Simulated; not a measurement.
Adsorption energy and surface dipole of H on the 1x1 (001) surface of C54 TiSi2 (cut with top plane 2 Si + Ti), one in a 1x1 cell, started at the site 'top Si', worked from the runs' numbers; total energies count from the potentials' own zero.

Host crystal: C54 TiSi2, a metal or without a clear band gap (PBE).

All values below come from PBE (plane waves to 420 eV, PAW).

Model: 13-atom slab, 6.4 Å thick at the start under the adsorbate (thin: gaps and levels are the slab's own), 8x8x1 mesh, Fermi-Dirac 0.1 eV, dipole correction, 6 atoms held, the rest relaxed; no symmetry held; no spin, no spin-orbit, no U, no dispersion correction. At the end it is bonded to Si. In PBE this state lies 0.07 eV over the lowest of the starts that converged ('hollow Si-Si-Ti #2').

| quantity | value |
|---|---|
| slab with the adsorbate | -15103.035 eV |
| clean slab, same cell and mesh | -15087.087 eV |
| reference, ½ H2(g) | -15.872 eV |
| area of the cell | 19.88 Å² |
| change of the step from the bottom to the top vacuum level | 0.375 eV |

**Question.** What is the adsorption energy against this reference?

**Answer.** E(slab + adsorbate) − E(slab) − E(reference) = -0.08 eV, so in this state the adsorbate is more stable than in the reference, at a coverage of 5.03 a nm².

**Question.** What dipole does adsorption add to the slab along the outward normal (Helmholtz relation, ε₀ = 0.005526 e/(V·Å))?

**Answer.** p = −ε₀·A·ΔV = -0.041 e·Å = -0.20 D; its negative end points to the vacuum, which raises the vacuum level.
